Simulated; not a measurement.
Consider the following.

```
CELL_PARAMETERS angstrom
      6.43355    -1.91016     0.00000
      6.43355     1.91016     0.00000
     -0.04603     0.00000     3.95977
ATOMIC_POSITIONS crystal
  Nb 0.85384 0.85384 0.93596
  Nb 0.14616 0.14616 0.06404
  O  0.85477 0.85477 0.47461
  O  0.14523 0.14523 0.52539
  O  0.00000 0.00000 0.00000
  O  0.68681 0.68681 0.01739
  O  0.31319 0.31319 0.98261
```

No spin polarisation.

0.973 holes added to each cell, a density of 1.0×10^22 cm⁻³, with a uniform compensating background at fixed cell and a 300 K Fermi–Dirac width.

Computed with PBEsol, PAW, 420 eV (no spin-orbit coupling), earlier PAW set. Γ-centred 13×13×12 mesh, Fermi–Dirac width 0.0259 eV.

Task: Predict the Fermi level from band edge, gap between the host's bands and gap character.

Result: The Fermi level relative to the doped band's edge (positive inside the band; to 0.05 eV) is +0.35 eV and the gap between the host's bands comes out as 2.26 eV. The gap character is indirect, L₂ → Y₂.

Charged cell with a jellium background: band edges are those of the host's band count, energies are not comparable with the neutral cell, and many-body gap narrowing is missing. No phonon test of stability was made. The cell was made from Nb2O5 (space group C2/m, No. 12; a cell from a computed database, its experimental status unchecked) by this change: holes 1.0×10^22 cm⁻³.
